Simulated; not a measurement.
## By hand: surface energy of the TiO2(110) slab, the mean of its two faces

Consider the surface energy of the TiO2(110) slab, the mean of its two faces. Reaction: 6 TiO2 (rutile) → cell A.

A: a slab of TiO2 (rutile, P4₂/mnm) cut along (110), 18 atoms, rectangular cell of 2.96 × 6.57 Å (19.5 Å²), symmetry Pmmm, 9.0 Å thick under 16 Å of vacuum, in-plane vectors held at the crystal's; planes from bottom to top: (O | Ti2O2 | O) × 3; all atoms within 0.5 Å of the crystal's sites, so no reconstruction; spin state with PBE: run without spin.

Setting: static, neutral cells (PAW) whose structures rest at the PBE level. The program runs with its default PAW set. A dispersion term (D3(BJ), or D4 for r2SCAN) was computed beside these levels and is taken off wherever the name lacks it.

Total energies of the cells in eV, at zero smearing width. They compare only within one column; the weights balance every element.

```tsv
cell	atoms	weight	PBE
A: TiO2(110) slab	18	+1	-21830.26084
TiO2 (rutile)	6	−3	-7277.30519
```

PBE: (-21830.26084) − 3 × (-7277.30519) = 1.6547 eV; dividing by 2 × 19.463 Å² and converting at 16.022 J/m² per eV/Å² gives 0.68 J/m². This is the value for a slab of three trilayers, not the thick-slab limit: the surface energy of rutile (110) swings between odd and even numbers of trilayers, and thin odd slabs lie above the limit.
